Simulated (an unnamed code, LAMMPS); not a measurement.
Crystalline Si, 1000 atoms, one frame of classical dynamics at 1000 K, cell scaled from the potential's lattice parameter to the PBE one and held

Cell 27.35 × 27.35 × 27.35 Å, Si1000, 1000 atoms. Prepared with modified Tersoff potential of Kumagai et al. (Si.tersoff.mod) (LAMMPS): 30 ps at 1000 K at fixed volume, last frame. 

The numbers are results of PBE, support functions at accuracy medium on the grid of 420 eV (PAW; the unnamed code), not measurements.

Basis: localised support functions (accuracy medium) on a full density matrix. k-points: zone centre alone; occupations: Fermi-Dirac, 0.086 eV; spin polarisation not allowed. No spin-orbit coupling.

```json
{
 "energy of this one frame (with the electrons' smearing term) over the static perfect crystal, per atom": "0.108 eV/atom",
 "electronic_character_of_the_cell": "no gap resolved at this smearing",
 "coordination (neighbours within 2.750 Å)": "0.6 % 3-fold, 99.4 % 4-fold",
 "Si-Si bonds, mean ± spread": "2.379 ± 0.089 Å",
 "bond angles, mean ± spread": "109.3° ± 5.8°",
 "pressure (static part)": "0.39 GPa",
 "cost_of_the_final_run": "very roughly 40 core-minutes, 12 SCF iterations, 19 GiB"
}
```
